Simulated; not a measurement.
# SnS2: strain tensor (xx, yy, zz, yz, xz, xy) = (−0.89, −2.30, +1.19, +0.90, −1.93, +0.04) %

The reference is SnS$_{2}$ in the CdI2 type structure (space group P-3m1, No. 164; a = 3.626 Å, c = 5.574 Å; layered, stacked along the Cartesian z axis). Axes: x lies along a and z along c of the hexagonal cell.

One thing is altered: the symmetric strain tensor [-0.0089 0.0003 -0.0192; 0.0003 -0.0230 0.0089; -0.0192 0.0089 0.0119], atoms relaxed at fixed cell.

Calculations: PBEsol-D3(BJ)/PAW, scalar-relativistic without spin-orbit coupling, earlier PAW set. Γ-centred 11×11×6 mesh, Fermi–Dirac width 0.05 eV.

The volume per atom falls by 0.436 Å³ (21.15 Å³ → 20.72 Å³) and the space group changes from P-3m1 (No. 164) to P-1 (No. 2). The shortest interatomic distance decreases by 0.025 Å to 2.535 Å and the energy grows by 8.1 meV/atom. The pressure (mean of the normal stresses, compression positive) goes from zero to 19.5 kbar and the band gap goes up by 0.05 eV, from 0.96 eV to 1.01 eV. The gap character comes out as indirect, k = (0.182, -0.091, 0) in the run's primitive reciprocal basis → k = (0, 0.455, 1/3) in the run's primitive reciprocal basis and the smallest direct gap goes up by 0.31 eV to 1.89 eV. The electron mass (principal values) changes from 0.22, 0.31, 0.74 mₑ (off the special points) to 0.21, 0.32, 0.69 mₑ (off the special points) and the stress (xx, yy, zz, yz, xz, xy; compression positive) amounts to (2.07, 3.47, 0.31, -0.28, 0.68, -0.17) GPa.

Final structure:

```
SnS2
1.0
    3.59369     0.00127    -0.06980
   -1.79575     3.06732     0.06300
   -0.10729     0.04988     5.63985
Sn S
1 2
Direct
  0.00000   0.00000   0.00000
  0.34253   0.66162   0.26501
  0.65747   0.33838   0.73499
```

Masses are band curvatures over ±0.01 Å⁻¹ around the edge. No phonon test of stability was made. Band edges are the extremes found on the k-mesh and the band path, not refined between points, so the small change of the indirect gap is within what the sampling could shift.
